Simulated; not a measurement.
A calculation on CoGe (C2/m, No. 12, 8 atoms in the cell; start mp-21237) returned equilibrium volume per atom 12.96 Å³/atom, formation enthalpy -0.061 eV/atom.

### Question
Which level of theory produced these numbers?
(A) r²SCAN
(B) PBEsol
(C) PBE-D3(BJ)
(D) PBE-D4

### Answer
A, r²SCAN

The others give: PBE-D3(BJ) 12.93 Å³/atom, -0.272 eV/atom; PBE-D4 12.95 Å³/atom, -0.274 eV/atom; PBEsol 12.82 Å³/atom, -0.292 eV/atom.

Unless a cell is named, each level is at its own relaxed cell (PBE-D3(BJ) 12.93, PBE-D4 12.95, PBEsol 12.82, r²SCAN 12.96 Å³/atom).

The crystal itself was run without spin with PBE-D3(BJ), PBE-D4, PBEsol, r²SCAN; a magnetic state was not tried in these runs.

Caveats: the relaxation could not lower the start's symmetry, so the cell can be a saddle point above a distorted one (PBE-D3(BJ), PBE-D4, PBEsol, r²SCAN). The program's density-functional and Hartree–Fock values are scalar-relativistic unless marked +SOC, with PAW data made under PBE.

A start named mp-… is a Materials Project structure, which need not be a measured phase.
